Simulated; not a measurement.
Pressure series in KNiF3

Start from KNiF3 in the cubic perovskite structure (space group Pm-3m, No. 221; a = 4.0013 Å; ferromagnetic).

Cell and atoms are relaxed at each pressure.

Level of theory: Kohn–Sham DFT with the PBEsol functional, run with PAW and 420 eV plane waves, without spin-orbit coupling.

```json
[
 {"P (GPa)": "-1.99", "V (Å³/atom)": "13.133"},
 {"P (GPa)": "-0.99", "V (Å³/atom)": "12.966"},
 {"P (GPa)": "0.30", "V (Å³/atom)": "12.768"},
 {"P (GPa)": "0.70", "V (Å³/atom)": "12.710"},
 {"P (GPa)": "1.50", "V (Å³/atom)": "12.598"},
 {"P (GPa)": "2.99", "V (Å³/atom)": "12.402"},
 {"P (GPa)": "4.99", "V (Å³/atom)": "12.164"},
 {"P (GPa)": "7.49", "V (Å³/atom)": "11.899"}
]
```

A third-order Birch–Murnaghan fit to these points gives V₀ = 12.81 Å³/atom, B₀ = 85 GPa and B₀′ = 4.7. At pressure 7.5 GPa the volume is 92.9 % of V₀.

Between the base and pressure 7.5 GPa the gap moves from 0.44 eV to 0.25 eV, a mean slope of -25 meV/GPa.

Load acts through the strain it causes; cell and atoms are relaxed under it. Whether these cells are dynamically stable was not tested. Competing high-pressure phases were not computed. No Hubbard U is applied and the magnetic state is the run's own (KNiF3 ferromagnetic); other magnetic orders, which need larger cells, were not tried and can change the gap. Where the two band edges lie in opposite spin channels, the gap is a spin-flip gap. Many cubic perovskites are stable only at high temperature; tilts and polar distortions were not tested. The zero or small gap of KNiF3 under pressure 7.5 GPa can change with the level of theory.
